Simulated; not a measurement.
Take Sc in the hcp (Mg type) structure (space group P6_3/mmc, No. 194; relaxed with 0.1 eV smearing) as the base.

```
Sc
1.0
    3.31794     0.00000     0.00000
   -1.65897     2.87342     0.00000
    0.00000     0.00000     5.18600
Sc
2
Cartesian
  0.00000   1.91562   3.88950
  1.65897   0.95781   1.29650
```

Cartesian axes are those of the cell as printed.

Method: plane-wave PAW DFT at the PBE level (unnamed code 420 eV), no spin-orbit coupling.

For the base:

* **Volume per atom**: 24.72 Å³

Modification: uniaxial stress, 5 GPa compression along x, with the cell and atoms free to relax against it.

Question: Estimate the effect on the energy relative to the base and volume per atom.

Answer: The energy grows by 21 meV/atom; the volume per atom shrinks by 0.66 Å³ to 24.06 Å³.

Load acts through the strain it causes; cell and atoms are relaxed under it. Beyond what the load breaks, stability against distortions was not tested. All final runs are without spin polarisation.
